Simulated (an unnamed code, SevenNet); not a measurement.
For CaZn2P2 (P-3m1, No. 164; start mp-9569), the machine-learned potential SevenNet-0 (trained on PBE and PBE+U data) gives:

```
Item                   Value
-------------------  -------
lattice constant a   4.043 Å
lattice parameter c  6.856 Å
```

Q: What does PBEsol (unnamed code, PAW) give for the same quantities?

A: 
- lattice constant a: 3.984 Å (drops by 1.5 %)
- lattice parameter c: 6.728 Å (falls by 1.9 %)

Changes are worked out from the printed values.

Unless a cell is named, each level is at its own relaxed cell (SevenNet-0 19.41, PBEsol 18.49 Å³/atom).

Caveats: the relaxation could not lower the start's symmetry, so the cell can be a saddle point above a distorted one (SevenNet-0, PBEsol). The unnamed code's density-functional and Hartree–Fock values are scalar-relativistic unless marked +SOC, with PAW data made under PBE.

A start named mp-… is a Materials Project structure, which can be a computed phase never made.
